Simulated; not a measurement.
The reference is Sn (space group I4_1/amd, No. 141; a = 5.949 Å, c = 3.214 Å; relaxed with 0.1 eV smearing). Axes: x, y, z lie along a, b, c of the conventional cell.

The values are results of Kohn–Sham DFT with the PBE functional, run with PAW and 420 eV plane waves, no spin-orbit coupling, not measurements.

Strains are applied to the cell and any free atomic positions relax; under biaxial strain the out-of-plane vector relaxes too.

One change was made to it. Results:

The energy rises by 44 meV/atom; the pressure (mean of the normal stresses, compression positive) goes from zero to 3.5 GPa.

Q: Which of these changes matches the shifts?
A. uniaxial strain ε_yy = −2.88 %
B. biaxial strain −4.86 %, plane normal [001], relaxed out of plane
C. uniaxial strain ε_zz = +2.94 %

A: B, biaxial strain −4.86 %, plane normal [001], relaxed out of plane. For comparison, the energy relative to the base in the other runs: uniaxial strain ε_yy = −2.88 % gives +4.3 meV/atom; uniaxial strain ε_zz = +2.94 % gives +5.6 meV/atom.

A biaxial case was relaxed in a doubled cell and then solved in the primitive one. Stability against distortions was not tested.
